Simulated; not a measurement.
Band offset of Si/AlP (110) on Si by the potential line-up, from a (110) superlattice of 4 layers of Si and 14 of AlP (both in the zinc blende type), in-plane lattice that of Si; the cell holds Si8Al14P14. Offsets are the edge of AlP less that of Si.

Values marked by level come from PBE (plane waves to 420 eV, PAW); HSE06 (plane waves to 420 eV, PAW). Geometries and values that name no level are of the first. Scalar-relativistic, without spin–orbit coupling; PBE gaps are too small against experiment. Its k-point mesh 6×5×1, Fermi–Dirac width 0.01 eV. HSE06 ran on meshes of its own (5×4×5); its edges and gaps are taken over the mesh and over extra points off it, mostly where PBE has its edges.

```tsv
quantity (eV)	Si	AlP
valence edge over the bulk's mean potential (HSE06)	4.333	2.288
conduction edge over the same (HSE06)	5.494	4.527
```

In the superlattice the mean electrostatic potential energy in AlP lies +1.026 eV against that in Si (PBE).

Q: Work out the offsets.

A: Valence: 2.288 − (4.333) + (+1.026) = -1.02 eV. Conduction: 4.527 − (5.494) + (+1.026) = +0.06 eV.
